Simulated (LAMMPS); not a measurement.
An MD run on a free film of C (diamond structure), 12 Å thick, normal along [111] of the conventional cell, 1440 atoms, heated at 6.0e+12 K/s.

All values are model results, not measurements: classical MD, pair style tersoff, file SiC_1994.tersoff (LAMMPS).

```
Item                                                            Result
-------------------------------  -------------------------------------
energy above the crystal at 0 K                          0.374 eV/atom
cost                             about 2.6 core-hours (a rough figure)
```

Potential: file SiC_1994.tersoff of the LAMMPS distribution; its header cites Tersoff, Phys Rev B, 49, 16349 (1994).

Caution: no melting seen up to 5760 K, where the heating ended; the film may melt above that. Caution: in nature this polymorph isn't the stable one over the whole range of temperature at this pressure, and short runs keep a crystal in its starting form.
